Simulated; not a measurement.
CaSe: response to strain

The parent structure is CaSe in the rock salt structure (space group Fm-3m, No. 225).

```
CaSe
1.0
    0.00000     2.93425     2.93425
    2.93425     0.00000     2.93425
    2.93425     2.93425     0.00000
Ca Se
1 1
Direct
  0.00000   0.00000   0.00000
  0.50000   0.50000   0.50000
```

Cartesian axes are those of the cell as printed.

Strains are applied to the cell and any free atomic positions relax; under biaxial strain the out-of-plane vector relaxes too.

Computed with PBEsol (plane waves to 420 eV, PAW, without spin-orbit coupling).

Notes on the quantities. energy relative to the base: free energy F.

```json
[
 {"biaxial strain, plane normal [111], relaxed out of plane (%)": "-2.5", "energy relative to the base (meV/atom)": "10.0"},
 {"biaxial strain, plane normal [111], relaxed out of plane (%)": "-2.08", "energy relative to the base (meV/atom)": "6.8"},
 {"biaxial strain, plane normal [111], relaxed out of plane (%)": "-1.67", "energy relative to the base (meV/atom)": "4.4"},
 {"biaxial strain, plane normal [111], relaxed out of plane (%)": "-1.25", "energy relative to the base (meV/atom)": "2.4"},
 {"biaxial strain, plane normal [111], relaxed out of plane (%)": "-0.83", "energy relative to the base (meV/atom)": "?"},
 {"biaxial strain, plane normal [111], relaxed out of plane (%)": "-0.42", "energy relative to the base (meV/atom)": "0.3"},
 {"biaxial strain, plane normal [111], relaxed out of plane (%)": "0", "energy relative to the base (meV/atom)": "0.0"}
]
```

Question: Fit ΔE = Aε² + Bε³ (ε in %) to the rows shown and predict the withheld row.

Answer: Least squares on the printed values gives A = 1.49 and B = -0.041 meV/atom (largest residual 0.0 meV/atom); this predicts 1.1 meV/atom, and the run gives 1.1 meV/atom, in agreement.

No phonon test of stability was made.

The program is an electronic-structure code.
